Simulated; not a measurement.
Relaxed 32-atom cells of (Al,Ga)N in the wurtzite type, of low symmetry and near-random order, with the end members in the same type and cell. Here −b is the interaction parameter Ω of a regular solution. Left out are ordered and sheared cells and those that changed their type; one cell stands for each fraction.

All values below come from PBE (plane waves to 420 eV, PAW). Spin–orbit coupling is left out; PBE gaps are too small against experiment.

```json
[
 {"cell": "AlN", "fraction of Ga": "0", "mixing enthalpy (meV a mixed site)": "0"},
 {"cell": "Al7GaN8", "fraction of Ga": "0.1250", "mixing enthalpy (meV a mixed site)": "6"},
 {"cell": "Al3GaN4", "fraction of Ga": "0.2500", "mixing enthalpy (meV a mixed site)": "10"},
 {"cell": "Al11Ga5N16", "fraction of Ga": "0.3125", "mixing enthalpy (meV a mixed site)": "11"},
 {"cell": "Al5Ga3N8", "fraction of Ga": "0.3750", "mixing enthalpy (meV a mixed site)": "12"},
 {"cell": "AlGaN2", "fraction of Ga": "0.5000", "mixing enthalpy (meV a mixed site)": "withheld"},
 {"cell": "Al3Ga5N8", "fraction of Ga": "0.6250", "mixing enthalpy (meV a mixed site)": "12"},
 {"cell": "AlGa3N4", "fraction of Ga": "0.7500", "mixing enthalpy (meV a mixed site)": "9"},
 {"cell": "AlGa7N8", "fraction of Ga": "0.8750", "mixing enthalpy (meV a mixed site)": "5"},
 {"cell": "GaN", "fraction of Ga": "1", "mixing enthalpy (meV a mixed site)": "0"}
]
```

Question: Fit y = y0 + (y1 − y0) x − b x (1 − x), with y0 and y1 the end rows to the rows shown by least squares, with x the second column and y the third, and predict the withheld row.

Answer: The fit gives b = -51, with a root-mean-square miss of 0.3 on the rows shown. At x = 0.5000 it predicts 13; the run gives 13, a miss of 0.
